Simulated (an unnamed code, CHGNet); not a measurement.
**Ladder of methods for the lattice parameter a of C11b MoSi2**

Reference value: 3.205 Å (measured, temperature not stated, no zero-point or thermal correction; as tabulated in Pavlosiuk et al. (2022), arXiv:2202.05362).

```tsv
level (code)	value (Å)	difference (%)
CHGNet 0.3.0 (CHGNet)	3.214	+0.28
LDA (unnamed code)	3.174	-0.97
PBE (unnamed code)	3.217	+0.37
PBEsol-D3(BJ) (unnamed code)	3.156	-1.53
PBE0 (unnamed code)	3.189	-0.50
```

The reference's temperature isn't stated, so close values are not ranked against it. Off by more than 1.25 % (a bound picked here): PBEsol-D3(BJ) (-1.53 %).

The measured value isn't corrected to a static lattice, so vibrations enter the comparison. A static lattice is as a rule a little smaller than the measured one.  PBE0: the run has no spin polarisation, so it can have missed a magnetic state. Cutoffs and k meshes differ between the levels. The unnamed code's density-functional and Hartree–Fock values are scalar-relativistic unless marked +SOC, with PAW data made under PBE.

Machine-learned potentials (CHGNet 0.3.0) are trained on DFT data, which may include these solids.

Differences are worked out from the printed values.

The unnamed code is a first-principles code.
